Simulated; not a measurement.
Base system: Hf in the hcp (Mg type) structure (space group P6_3/mmc, No. 194; a = 3.2042 Å, c = 5.0691 Å).

(Cell as relaxed with PBE.)

Levels (PAW): PBE (420 eV, no spin-orbit coupling); r2SCAN (500 eV, scalar-relativistic without spin-orbit coupling).

Each level relaxes its own structure.

```json
[
 {"base": "volume per atom", "PBE": "22.54 Å³", "r2SCAN": "22.35 Å³"},
 {"base": "lattice parameter a", "PBE": "6.055 bohr", "r2SCAN": "6.043 bohr"},
 {"base": "band gap", "PBE": "zero", "r2SCAN": "zero"}
]
```

The change: cell and atoms relaxed at a pressure of 0.3 GPa.

```tsv
quantity	PBE	r2SCAN
volume per atom	22.47 Å³	?
c/a ratio	1.582	?
band gap	zero	?
```

**Question.** What does r2SCAN give?

**Answer.** 
- volume per atom, r2SCAN: 22.29 Å³
- c/a ratio, r2SCAN: 1.578
- band gap, r2SCAN: zero

PBE's volume per atom lies 0.18 Å³ above r2SCAN's (0.8 %); PBE's c/a ratio lies 0.004 above r2SCAN's; the two agree on the band gap. Neither level is exact; r2SCAN is the comparison here, not a measurement.

Load acts through the strain it causes; cell and atoms are relaxed under it. No phonon test of stability was made. The final runs are not spin-polarised.
